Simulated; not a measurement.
Take BiP in the zinc blende structure (space group F-43m, No. 216) as the base.

```cif
data_BiP
_chemical_formula_sum 'P1 Bi1'
_space_group_name_H-M_alt 'P 1'
_space_group_IT_number 1
_cell_length_a 4.57196
_cell_length_b 4.57196
_cell_length_c 4.57196
_cell_angle_alpha 60.000
_cell_angle_beta 60.000
_cell_angle_gamma 60.000
loop_
_space_group_symop_operation_xyz
  'x, y, z'
loop_
_atom_site_label
_atom_site_type_symbol
_atom_site_fract_x
_atom_site_fract_y
_atom_site_fract_z
_atom_site_occupancy
P1 P 0.75000 0.75000 0.75000 1
Bi1 Bi 0.00000 0.00000 0.00000 1
```

The values are results of DFT with r2SCAN, PAW potentials and a 500 eV plane-wave cutoff, no spin-orbit coupling, not measurements.

One change was made to it. Results:

The shortest interatomic distance drops by 0.135 Å (2.800 Å → 2.664 Å); the density increases by 3.10 g/cm³ to 8.99 g/cm³; the band gap stays zero.

### Question
Which change produced these results?
A. P → N
B. P → As
C. P → Pd
D. P → Sb

### Answer
C, P → Pd. For comparison, the shortest interatomic distance in the other runs: P → As gives 2.881 Å; P → Sb gives 3.071 Å; P → N gives 2.386 Å.

Swap products start from the parent's structure and symmetry; they can be hypothetical, and stability was not tested. No spin polarisation for BiPd. The base is a generated model structure; BiP need not exist in this form.
